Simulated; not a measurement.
# LiCl: biaxial strain −0.42 %, plane normal [111], relaxed out of plane

The parent structure is LiCl in the rock salt structure (space group Fm-3m, No. 225; a = 5.1504 Å). Axes: x, y, z lie along the cube axes.

The change: compressive biaxial strain of 0.42 % in the plane normal to [111], as in epitaxy on a mismatched substrate; the out-of-plane cell vector and the atoms relax.

The values are results of DFT with PBE, PAW potentials and a 420 eV plane-wave cutoff, spin-orbit coupling left out, not measurements. Γ-centred 11×11×11 mesh, Fermi–Dirac width 0.05 eV.

| quantity | base | changed | shift |
|---|---|---|---|
| volume per atom | 17.08 Å³ | 16.97 Å³ | -0.11 Å³ |
| space group | Fm-3m (No. 225) | R-3m (No. 166) | – |
| energy relative to the base (free energy F) | 0 meV/atom | +0.1 meV/atom | +0.1 meV/atom |
| pressure (mean of the normal stresses, compression positive) | 0.00 GPa | 0.20 GPa | +0.20 GPa |
| band gap | 6.26 eV | 6.28 eV | +0.02 eV |
| gap character | direct at Γ | direct at Γ | – |
| electron mass | 0.47 mₑ (at Γ) | 0.47 mₑ (at Γ) | – |
| valley order (the lowest conduction-band minima on the path, energy above the VBM, named in the base's zone) | Γ 6.26 eV; L along ⟨111⟩ 6.73 eV | Γ 6.28 eV; L along [1-1-1] 6.71 eV; L along [111] 6.75 eV | – |
| out-of-plane strain | – | +0.21 % | – |
| mean in-plane stress (compression positive) | – | +0.3 GPa | – |

Final structure (turned so that z lies along the plane normal):

```
LiCl
1.0
    3.62657     0.00000     0.00000
    1.81328     3.14070     0.00000
    1.81328    -1.04690     2.97981
Li Cl
1 1
Direct
  0.00000   0.00000   0.00000
  0.00000   0.50000   0.50000
```

Cost of the whole job for the changed cell (relaxation, final SCF and bands): around 13 core-seconds (rough).

Masses are band curvatures over ±0.01 Å⁻¹ around the edge. No phonon test of stability was made. Labels are those of the standard path for the cell's own space group.
